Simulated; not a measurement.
**A self-consistent single point of TiTe (P6_3/mmc, 4 atoms in the cell) with the unnamed code**

Level of theory: PBEsol, PAW files made with PBE (plane waves; the unnamed code).

Input:

Unnamed-code input:
```yaml
crystal:
  lattice:
    - [3.59125100, 0.00000000, 0.00000000]
    - [-1.79562600, 3.11011500, 0.00000000]
    - [0.00000000, 0.00000000, 7.14359600]
  atoms:
    - { symbol: Ti, position: [0.00000000, 0.00000000, 0.50000000] }
    - { symbol: Ti, position: [0.00000000, 0.00000000, 0.00000000] }
    - { symbol: Te, position: [0.66666700, 0.33333300, 0.25000000] }
    - { symbol: Te, position: [0.33333300, 0.66666700, 0.75000000] }
kpoints:
  mp_grid:
    grid: [7, 7, 3]
hamiltonian:
  xc: pbesol
  pseudopotentials:
    paw: { folder: ./paw }
    kind: paw
scf:
  occupations:
    method: fermi_dirac
    width: 0.1
output:
  forces: true
  eigenvalues: true
  stress: true
```

Log, with long lists cut:

```
WARN the atoms were moved onto the symmetric positions of the space group found under crystal.symmetry.tolerance 1.0e-5 (fractional …
WARN basis.ecutwfc = 420 eV, the default
Pseudopotentials: kind: paw
Pseudopotential: Ti, paw, valence charge 12
Pseudopotential: Te, paw, valence charge 16
Crystal: 4 atoms, lattice volume = 79.788 Å³
Basis set: ecut = 420 eV, 1535 PW (Γ), exchange–correlation on 50×50×96 points (8 copies of the dense FFT grid, shifted against one another)
Bands: 34, of which v1, the nominal top of the filled ones, is band 28 counted from 1 (27 counted from 0)
Symmetry: 24 space group operations
Space group: P63/mmc (ITA 194), of the structure as read, at distance tolerance 4.3e-5 Å
k-points: 16 of 147
PAW frozen core: Ti, regenerated for the run's functional, and the local potential with it
PAW frozen core: Te, regenerated for the run's functional, and the local potential with it
Initial density: superposition of atomic densities (chi_scale 0.1, normalization cell, long waves kept (reshape's long-wave potential 0.00 eV rms))
Initial wavefunctions: pseudopotential atomic-orbital guess
Eigensolver: davidson
Functional: x = pbesol(κ = 0.804, μ = 0.12345679012345678), c = pbesol(β = 0.046)
SCF iter   1: F=—  HF=-18755.281392 eV  |F-HF|=—  |Δ(HF+E_count)|=         —  Δρ=6.82e-2  dr2=7.20e0  ethr=3.10e-3  ⟨swp⟩=6.0  Hψ=2109  notcnv=0
all-band conjugate gradients solve this SCF's bands
preconditioner: auto → Kerker (q_TF=auto, 2.572 Å⁻¹)
SCF iter   2: F=—  HF=-18754.145524 eV  |F-HF|=—  |Δ(HF+E_count)|=    1.14e0  Δρ=2.89e-2  dr2=1.48e0  ethr=3.10e-3  ⟨swp⟩=3.7  Hψ=1146  notcnv=0
SCF iter   3: F=—  HF=-18753.828102 eV  |F-HF|=—  |Δ(HF+E_count)|=   3.17e-1  Δρ=7.79e-3  dr2=1.09e-1  ethr=2.63e-3  ⟨swp⟩=2.1  Hψ=760  notcnv=0
SCF iter   4: F=—  HF=-18753.801350 eV  |F-HF|=—  |Δ(HF+E_count)|=   2.68e-2  Δρ=1.76e-3  dr2=2.81e-3  ethr=1.95e-4  ⟨swp⟩=2.0  Hψ=889  notcnv=0
SCF iter   5: F=—  HF=-18753.801069 eV  |F-HF|=—  |Δ(HF+E_count)|=   2.81e-4  Δρ=5.50e-4  dr2=3.35e-4  ethr=5.02e-6  ⟨swp⟩=2.1  Hψ=722  notcnv=0
SCF iter   6: F=—  HF=-18753.800999 eV  |F-HF|=—  |Δ(HF+E_count)|=   7.04e-5  Δρ=1.65e-4  dr2=3.47e-5  ethr=5.98e-7  ⟨swp⟩=2.2  Hψ=914  notcnv=0
SCF iter   7: F=—  HF=-18753.801051 eV  |F-HF|=—  |Δ(HF+E_count)|=   5.19e-5  Δρ=2.67e-5  dr2=6.42e-7  ethr=6.19e-8  ⟨swp⟩=2.0  Hψ=707  notcnv=0
SCF iter   8: F=-18753.801051 eV  HF=-18753.801051 eV  |F-HF|=1.44e-8  |Δ(HF+E_count)|=   7.33e-8  Δρ=5.19e-6  dr2=2.03e-8  ethr=1.79e-10  ⟨swp⟩=7.0  Hψ=2417  notcnv=0
SCF 1 converged in 8 iterations: F = -18753.801051 eV  dr2 = 2.03e-8
SCF converged after 8 iterations
Free energy (F): -18753.801051 eV
Harris-Foulkes:  -18753.801051 eV  (|F-HF|=1.44e-8)
Internal energy: -18753.720495 eV  (E = F + TS)
E sigma→0 (E₀):  -18753.760773 eV
Entropy (-TS):   -0.080556 eV (-20.139 meV/atom)
Fermi energy:    14.737068 eV
--- Per-component energies (eV) ---
  E_band       = -655.859381
  E_kinetic    = 915.378523
  E_local      = -4299.047224  (includes V_loc(G=0)·N_el)
  E_nonlocal   = 267.548395
  E_hartree    = 2054.384151
  E_xc         = -476.316323
  E_vxc        = -497.863109  (∫ρ·V_xc dr)
  E_paw        = -11228.836853  (= ΣΔE_a)
  E_vpaw       = -1150.648192  (= ΣTr[D̂ρ^β])
  E_aug_tail   = -0.000003  (compensation charges beyond the density's cutoff)
  E_ewald      = -5987.859551
  E_core_change = 1.028391  (= ΣΔE_core)
  E_smearing   = -0.080556  (= −TS)
  E_closure    = 0.000000  (closes the sum)
  Σ components = -18753.801051   (vs F -18753.801051, Δ=0.00e0)
--- Forces (eV/Å), atoms counted from 1 ---
  atom   1  Ti    -0.00000000     0.00000000     0.00000000
   [... zero for the other atoms too ...]
  max |Σ_I F_I| component: 1.39e-17 eV/Å
--- Stress (GPa, compression-positive) ---
        2.194502      -0.000000       0.000000
       -0.000000       2.194502       0.000000
        0.000000       0.000000       3.050451
  P = ⅓ Tr σ = 2.4798 GPa (24.798 kbar)
  The stress holds the Pulay correction. Without it, at fixed plane waves, as pw.x and ABINIT print it: P = 2.4333 GPa
--- Band table (eV; the first three rows and the last of 16) ---
  k-point 0: bands = ["-42.2280", "-42.2240", "-22.7612", "-22.7612", "-22.7582", "-22.7582", "-22.7567", "-22.7567", "-22.7530", "-22.7530", "-22.7427", "-22.7402", "-18.7212", "-18.6500", "-18.5983", "-18.5983", "-18.5903", "-18.5903", "0.6343", [...]
  k-point 1: bands = ["-42.2270", "-42.2250", "-22.7612", "-22.7612", "-22.7601", "-22.7601", "-22.7546", "-22.7546", "-22.7532", "-22.7532", "-22.7421", "-22.7408", "-18.7035", "-18.6679", "-18.5963", "-18.5963", "-18.5923", "-18.5923", "0.8819", [...]
  k-point 2: bands = ["-42.2268", "-42.2229", "-22.7632", "-22.7631", "-22.7594", "-22.7577", "-22.7562", "-22.7541", "-22.7530", "-22.7497", "-22.7408", "-22.7385", "-18.7155", "-18.6450", "-18.6143", "-18.6051", "-18.6026", "-18.5924", "0.9110", [...]
  k-point 15: bands = ["-42.2203", "-42.2186", "-22.7704", "-22.7668", "-22.7666", "-22.7642", "-22.7489", "-22.7466", "-22.7419", "-22.7413", "-22.7318", "-22.7314", "-18.6713", "-18.6634", "-18.6555", "-18.6407", "-18.6386", "-18.6309", "2.9378", [...]
```

The run converged in 8 iterations.

The starting cell comes from a database of computed structures (which also holds hypothetical and non-ambient phases and stackings), without a prior relaxation at this level. Its lattice was rescaled by a random factor within 2.5 % of one. Spin-orbit coupling is off. Spin polarisation is off, so a magnetic state, if there is one, cannot be reached. The unnamed code's pressure includes its estimate of the finite-basis (Pulay) stress.
